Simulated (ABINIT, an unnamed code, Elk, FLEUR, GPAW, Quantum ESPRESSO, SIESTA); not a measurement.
AlNi₃ (Pm-3m, 4 atoms in the cell) computed with different codes at matched settings

Self-consistent single point.

```
CELL_PARAMETERS angstrom
      3.52869     0.00000     0.00000
      0.00000     3.52869     0.00000
      0.00000     0.00000     3.52869
ATOMIC_POSITIONS crystal
  Al 0.00000 0.00000 0.00000
  Ni 0.00000 0.50000 0.50000
  Ni 0.50000 0.00000 0.50000
  Ni 0.50000 0.50000 0.00000
```
Moments meant for the start (each program seeds them in its own way; μB, in the order of the atoms Al Ni Ni Ni): 0.0 2.0 2.0 2.0.

All programs got the same cell, k-point mesh and kind of occupations, and the same starting moments (in the unnamed code's words: kpoints.mp_grid.grid = 8 8 8; magnetization.spin_polarized = true; scf.occupations.method = gaussian; scf.occupations.width = 0.1 eV); potentials, basis and cutoffs are each program's usual ones.

```tsv
code	model	pressure (GPa)	size of the net moment (μB/atom)	k-points	cutoff
GPAW	PBE, GPAW PAW datasets PBE (gpaw-data 1.0.1)	7.97	0.19	35	850 eV
unnamed code	PBE, PAW files	6.23	0.18	35	default
ABINIT	PBE, PAW (JTH v2.0 PBE PAW)	-3.30	0.18	35	30 Ha
Quantum ESPRESSO	PBE, PSlibrary PAW (PBE) pseudopotentials	5.84	0.19	35	50 Ry
Elk	PBE, all-electron FP-LAPW, Elk's shipped species files, default APW+lo basis	–	0.18	35	rgkmax 7
SIESTA	GGA PBE, numerical atomic orbitals DZP, PseudoDojo PBE standard norm-conserving potentials (rewritten from UPF to PSML)	6.40	0.18	296	grid 300 Ry
FLEUR	PBE, all-electron FLAPW (FLEUR), scalar-relativistic valence	–	0.18	35	Kmax 4.6 1/bohr
```

A dash marks a value that a program does not give, or that is left out as unsure.

The spread over the programs that give each value: pressure within 11.27 GPa; size of the net moment within 0.01 μB/atom.

The starting cell comes from a database of computed structures (which also holds hypothetical and non-ambient phases and stackings), without a prior relaxation at this level. Its lattice was rescaled by a random factor within 2.5 % of one. On the unnamed code's run: The moments shrank to a small part of their start, which was set far too high for this weak itinerant ferromagnet; all the programs end at nearly the same net moment. In the base run, with a pressure of about 6 GPa the cell is away from its equilibrium volume at this level.

### Question
Why do the programs differ, and what cannot be compared?

### Answer
Differences of this kind can come from the potentials, where these differ, and from what each basis and cutoff leave unconverged. The valence holds different numbers of electrons (GPAW 51, the unnamed code 57, ABINIT 57, Quantum ESPRESSO 33, SIESTA 57, FLEUR 51). The zero of total energies and Fermi levels follows the potentials and each program's conventions, so they are not compared here. SIESTA uses small atom-centred bases, whose incompleteness enters pressures, forces and empty levels differently from a plane-wave cutoff. Elk and FLEUR treat all electrons, but the usual bases taken here (sphere radii, linearisation, local orbitals, empty states) were not tested for convergence, so the values are no reference for the others. The unnamed code's pressure is given at a fixed set of plane waves, as the other plane-wave codes print theirs; with its correction for the finite basis it is 6.31 GPa. Site moments depend on each program's spheres or projections; the total moment of the cell does not. The programs reduce the same mesh by symmetry to different extents, which changes the work and not the result. In the pressure, GPAW (by 1.93) and ABINIT (by 9.33) lie more than 1 GPa from the median of the plane-wave programs. ABINIT's negative pressure, where the others find a compressed cell, is most likely an artefact of a cutoff (30 Ha) too low for the stress with its potentials, and no sign that the cell is stretched; a higher cutoff would test this.

Keys are those of the unnamed code.
